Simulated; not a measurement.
## La on a Ga site (surface) in a 2x2 cell of the 1x1 (10-10) surface of wurtzite GaN (cut with top plane Ga + N)

Host crystal: wurtzite GaN, with a band gap (PBE, scalar-relativistic without spin-orbit coupling).

These are PBE (plane waves to 420 eV, PAW) values and carry that method's errors.

Slab: 64 atoms, 9.3 Å thick at the start (thin: gaps and levels are the slab's own); k 3x2x1, smearing 0.01 eV, dipole-corrected; 16 atoms held, the rest relaxed; start symmetry kept, larger cells not searched; no spin, no spin-orbit, no U.

```
Quantity                                                                                                                                                           Result
----------------------------------------------------------------------------------  -------------------------------------------------------------------------------------
formation energy against alpha gallium, fcc La                                                                                                                   -2.37 eV
change of the step from the bottom to the top vacuum level, against the clean slab                                                                               -1.52 eV
energy released by relaxation                                                                                                                                     6.98 eV
largest move of a host atom                                                                                                                                        0.99 Å
caution                                                                             the host itself rearranges in this cell, so the energy holds part of a reconstruction
```
